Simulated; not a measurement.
Step 6 of a relaxation of a melt-quenched model of amorphous In9Ga9Zn9O36H2. It is a model cell: composition and starting density were chosen by hand, and all elements were melted together.

```
Ga9In9Zn9H2O36
1.0
    9.43289    -0.08669     0.08493
   -0.08669     9.32920     0.01883
    0.08493     0.01883     9.15081
In Ga Zn O H
9 9 9 36 2
Cartesian
  1.19198   5.35443   1.61661
  4.08972   5.86108   3.67915
  6.92606   4.19531   5.20942
  2.47891   6.93373   7.80099
  1.18273   0.40911   5.44879
  7.16727   6.92164   2.12174
  0.08826   2.18181   0.21938
  4.74111   8.47656   0.51188
  4.66743   9.16379   3.90031
  3.28836   3.47914   8.98798
  0.18803   3.09009   6.50307
  3.86072   1.02962   7.01490
  7.72330   7.75200   4.81362
  2.42307   0.58147   1.67127
  3.26469   3.89268   5.64094
  5.59856   6.73146   6.43988
  8.44571   5.52314   8.20714
  6.19362   2.35984   8.60648
  0.82631   5.91063   5.11824
  5.21154   5.46755   0.24566
  1.10388   7.91502   3.11785
  0.57404   2.98307   3.81463
  7.93427   1.08287   2.93662
  4.81472   2.73894   2.67774
 -0.04058   8.29740   0.29472
  7.53218   3.76275   1.87726
  7.63748   0.70946   6.68444
  6.63827   2.99261   3.40182
  1.98029   6.14066   3.39975
  0.31273   0.46214   1.49496
  7.11574   5.60696   6.94459
  2.54612   9.02166   6.83506
  7.18821   6.11268   4.08549
  4.99732   3.49665   0.50323
  2.60649   8.32909   0.64417
  0.14596   7.81056   4.94946
  6.82014   8.33110   6.29650
  9.07808   4.20265   5.23803
  2.69699   5.20261   0.19157
  4.47107   7.46419   5.01108
  5.02727   6.68107   1.88771
  0.32400   6.97521   8.11847
  4.95666   4.95107   5.58330
  4.76452   1.39090   5.33493
  2.20276   2.13838   0.60950
  7.42009   1.95906   0.78231
  2.36715   0.09427   3.55347
  9.44411   1.23877   7.37712
  7.27589   5.28967   0.64708
  9.30783   6.92072   1.94610
  6.88132   2.53377   6.83596
  3.50868   3.79719   3.63908
  0.11806   3.59531   2.03549
  5.21035   0.76999   8.26337
  8.91885   1.30712   4.60922
  7.01852   8.41646   0.45917
  6.85183   8.78122   3.38734
  3.63713   2.89506   7.26578
  4.67363   6.89342   8.08928
  2.28482   5.42796   6.27919
  1.74736   2.62351   5.42203
  4.44463   0.82367   2.03239
  0.06343   4.01245   8.13598
  5.62254   1.78505   5.64303
  7.20303   0.03422   0.69797
```

Level of theory: PBE, scalar-relativistic without spin-orbit coupling (plane waves to 420 eV, PAW). Sampling: the zone centre alone; Fermi-Dirac width 0.02 eV; no spin polarisation.

Task: Predict the force on each atom.

Result: 
```json
[
 {"atom": "In1", "Fx": "0.03", "Fy": "0.02", "Fz": "-0.01"},
 {"atom": "In2", "Fx": "0.03", "Fy": "0.04", "Fz": "-0.02"},
 {"atom": "In3", "Fx": "-0.02", "Fy": "0.09", "Fz": "0.30"},
 {"atom": "In4", "Fx": "0.00", "Fy": "0.05", "Fz": "0.05"},
 {"atom": "In5", "Fx": "0.04", "Fy": "-0.02", "Fz": "0.09"},
 {"atom": "In6", "Fx": "0.05", "Fy": "0.13", "Fz": "-0.08"},
 {"atom": "In7", "Fx": "0.04", "Fy": "-0.12", "Fz": "-0.05"},
 {"atom": "In8", "Fx": "0.02", "Fy": "-0.04", "Fz": "-0.16"},
 {"atom": "In9", "Fx": "-0.05", "Fy": "-0.04", "Fz": "0.04"},
 {"atom": "Ga10", "Fx": "-0.04", "Fy": "-0.07", "Fz": "-0.06"},
 {"atom": "Ga11", "Fx": "0.16", "Fy": "-0.02", "Fz": "0.21"},
 {"atom": "Ga12", "Fx": "0.14", "Fy": "-0.02", "Fz": "0.03"},
 {"atom": "Ga13", "Fx": "-0.03", "Fy": "0.05", "Fz": "0.07"},
 {"atom": "Ga14", "Fx": "-0.14", "Fy": "0.02", "Fz": "-0.09"},
 {"atom": "Ga15", "Fx": "0.09", "Fy": "0.01", "Fz": "0.02"},
 {"atom": "Ga16", "Fx": "0.03", "Fy": "-0.01", "Fz": "0.06"},
 {"atom": "Ga17", "Fx": "0.08", "Fy": "0.06", "Fz": "-0.03"},
 {"atom": "Ga18", "Fx": "0.07", "Fy": "-0.16", "Fz": "-0.16"},
 {"atom": "Zn19", "Fx": "0.02", "Fy": "0.06", "Fz": "0.01"},
 {"atom": "Zn20", "Fx": "0.00", "Fy": "0.07", "Fz": "-0.01"},
 {"atom": "Zn21", "Fx": "-0.02", "Fy": "0.01", "Fz": "-0.01"},
 {"atom": "Zn22", "Fx": "0.03", "Fy": "-0.07", "Fz": "-0.12"},
 {"atom": "Zn23", "Fx": "-0.03", "Fy": "0.08", "Fz": "-0.02"},
 {"atom": "Zn24", "Fx": "-0.11", "Fy": "-0.07", "Fz": "-0.12"},
 {"atom": "Zn25", "Fx": "0.02", "Fy": "0.09", "Fz": "0.00"},
 {"atom": "Zn26", "Fx": "0.05", "Fy": "0.03", "Fz": "-0.14"},
 {"atom": "Zn27", "Fx": "0.04", "Fy": "0.03", "Fz": "-0.12"},
 {"atom": "O28", "Fx": "0.09", "Fy": "-0.10", "Fz": "0.03"},
 {"atom": "O29", "Fx": "0.00", "Fy": "-0.01", "Fz": "-0.03"},
 {"atom": "O30", "Fx": "0.08", "Fy": "0.00", "Fz": "0.00"},
 {"atom": "O31", "Fx": "-0.04", "Fy": "0.02", "Fz": "-0.04"},
 {"atom": "O32", "Fx": "-0.04", "Fy": "-0.04", "Fz": "-0.04"},
 {"atom": "O33", "Fx": "0.01", "Fy": "-0.07", "Fz": "-0.08"},
 {"atom": "O34", "Fx": "-0.04", "Fy": "0.05", "Fz": "0.10"},
 {"atom": "O35", "Fx": "0.03", "Fy": "-0.03", "Fz": "-0.01"},
 {"atom": "O36", "Fx": "0.02", "Fy": "-0.03", "Fz": "-0.03"},
 {"atom": "O37", "Fx": "-0.04", "Fy": "0.05", "Fz": "0.04"},
 {"atom": "O38", "Fx": "-0.09", "Fy": "0.00", "Fz": "-0.04"},
 {"atom": "O39", "Fx": "-0.04", "Fy": "0.00", "Fz": "0.02"},
 {"atom": "O40", "Fx": "0.01", "Fy": "-0.02", "Fz": "-0.01"},
 {"atom": "O41", "Fx": "0.00", "Fy": "-0.03", "Fz": "0.05"},
 {"atom": "O42", "Fx": "0.00", "Fy": "-0.01", "Fz": "0.03"},
 {"atom": "O43", "Fx": "-0.01", "Fy": "-0.04", "Fz": "-0.03"},
 {"atom": "O44", "Fx": "-0.10", "Fy": "-0.02", "Fz": "0.01"},
 {"atom": "O45", "Fx": "0.02", "Fy": "0.09", "Fz": "0.01"},
 {"atom": "O46", "Fx": "-0.03", "Fy": "0.03", "Fz": "0.00"},
 {"atom": "O47", "Fx": "0.03", "Fy": "-0.04", "Fz": "0.05"},
 {"atom": "O48", "Fx": "0.02", "Fy": "0.09", "Fz": "-0.03"},
 {"atom": "O49", "Fx": "-0.02", "Fy": "-0.01", "Fz": "0.04"},
 {"atom": "O50", "Fx": "-0.03", "Fy": "-0.09", "Fz": "0.03"},
 {"atom": "O51", "Fx": "-0.09", "Fy": "0.05", "Fz": "0.02"},
 {"atom": "O52", "Fx": "-0.01", "Fy": "0.02", "Fz": "-0.02"},
 {"atom": "O53", "Fx": "-0.11", "Fy": "0.07", "Fz": "0.04"},
 {"atom": "O54", "Fx": "-0.05", "Fy": "0.03", "Fz": "0.05"},
 {"atom": "O55", "Fx": "-0.04", "Fy": "-0.07", "Fz": "0.05"},
 {"atom": "O56", "Fx": "-0.05", "Fy": "-0.13", "Fz": "0.01"},
 {"atom": "O57", "Fx": "0.01", "Fy": "-0.03", "Fz": "0.00"},
 {"atom": "O58", "Fx": "-0.07", "Fy": "0.05", "Fz": "-0.03"},
 {"atom": "O59", "Fx": "0.00", "Fy": "0.00", "Fz": "0.00"},
 {"atom": "O60", "Fx": "-0.04", "Fy": "-0.08", "Fz": "-0.04"},
 {"atom": "O61", "Fx": "-0.07", "Fy": "0.01", "Fz": "0.06"},
 {"atom": "O62", "Fx": "0.01", "Fy": "0.06", "Fz": "0.04"},
 {"atom": "O63", "Fx": "-0.02", "Fy": "0.00", "Fz": "-0.02"},
 {"atom": "H64", "Fx": "0.04", "Fy": "-0.01", "Fz": "0.03"},
 {"atom": "H65", "Fx": "0.15", "Fy": "0.05", "Fz": "0.07"}
]
```
(forces in eV/Å)
